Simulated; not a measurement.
A self-consistent single point of a sheet of ZrSe2 (3 atoms in the cell) with the unnamed code.

Computed with LDA (PW92), default PAW files made with PBE (plane waves; the unnamed code).

```yaml
crystal:
  lattice:
    - [3.73673, 0.00000, 0.00000]
    - [-1.86837, 3.23611, 0.00000]
    - [0.00000, 0.00000, 17.09987]
  atoms:
    - { symbol: Zr, position: [0.00000, 0.00000, 0.50000] }
    - { symbol: Se, position: [0.33333, 0.66667, 0.59064] }
    - { symbol: Se, position: [0.66667, 0.33333, 0.40936] }
```

Reference input (self-consistent single point, DFT, PBE, plane waves, default PAW files): kpoints.mp_grid.grid = 7 7 1; hamiltonian.xc = pbe; hamiltonian.pseudopotentials = {kind: paw} (the program's default PAW files); scf.occupations.method = gaussian; scf.occupations.width = 0.136 eV. This run's input differs from it in these lines:

Unnamed-code input:
```diff
@@ -14,3 +14,3 @@
 hamiltonian:
-  xc: pbe
+  xc: lda
   pseudopotentials:
```

The program printed (abridged):

```
SCF iter   1: F=—  HF=-14847.840072 eV  |F-HF|=—  |Δ(HF+E_count)|=         —  Δρ=2.78e-3  dr2=6.14e-3  ethr=1.77e-3  ⟨swp⟩=6.2  Hψ=913  notcnv=0
all-band conjugate gradients solve this SCF's bands
preconditioner: auto → Resta (q_TF=auto, 2.108 Å⁻¹)
SCF iter   2: F=—  HF=-14847.838443 eV  |F-HF|=—  |Δ(HF+E_count)|=   1.63e-3  Δρ=1.48e-3  dr2=1.69e-3  ethr=1.40e-5  ⟨swp⟩=2.8  Hψ=476  notcnv=0
   [... lines left out ...]
SCF iter   4: F=—  HF=-14847.838755 eV  |F-HF|=—  |Δ(HF+E_count)|=   6.89e-5  Δρ=9.36e-5  dr2=4.38e-5  ethr=1.35e-6  ⟨swp⟩=2.4  Hψ=299  notcnv=0
SCF iter   5: F=—  HF=-14847.838783 eV  |F-HF|=—  |Δ(HF+E_count)|=   2.77e-5  Δρ=2.80e-5  dr2=2.51e-6  ethr=9.95e-8  ⟨swp⟩=2.0  Hψ=265  notcnv=0
SCF iter   6: F=—  HF=-14847.838786 eV  |F-HF|=—  |Δ(HF+E_count)|=   2.70e-6  Δρ=8.04e-6  dr2=2.47e-7  ethr=5.72e-9  ⟨swp⟩=3.0  Hψ=421  notcnv=0
SCF iter   7: F=-14847.838786 eV  HF=-14847.838786 eV  |F-HF|=5.22e-9  |Δ(HF+E_count)|=   7.54e-7  Δρ=1.95e-6  dr2=3.14e-8  ethr=2.27e-10  ⟨swp⟩=9.4  Hψ=974  notcnv=0
SCF 1 converged in 7 iterations: F = -14847.838786 eV  dr2 = 3.14e-8
Free energy (F): -14847.838786 eV
Internal energy: -14847.837715 eV  (E = F + TS)
E sigma→0 (E₀):  -14847.838251 eV
Entropy (-TS):   -0.001071 eV (-0.357 meV/atom)
Fermi energy:    -0.263950 eV
--- Forces (eV/Å), atoms counted from 1 ---
  atom   1  Zr     0.00000000     0.00000000     0.00000000
  atom   2  Se     0.00000000     0.00000000     0.04795401
  atom   3  Se    -0.00000000     0.00000000    -0.04795401
--- Stress (GPa, compression-positive) ---
       -0.241238       0.000000      -0.000000
        0.000000      -0.241238      -0.000000
       -0.000000      -0.000000       0.115558
  P = ⅓ Tr σ = -0.1223 GPa (-1.223 kbar)
  The stress holds the Pulay correction. Without it, at fixed plane waves, as pw.x and ABINIT print it: P = -0.1330 GPa
```

The run converged in 7 iterations. Against the reference run the largest force goes from 0.628 to 0.048 eV/Å.

The starting cell was generated: these elements placed on a structure prototype, without a prior relaxation; it need not be a known phase or ordering of this composition. Its lattice was rescaled in the plane by a random factor within 2.5 % of one.
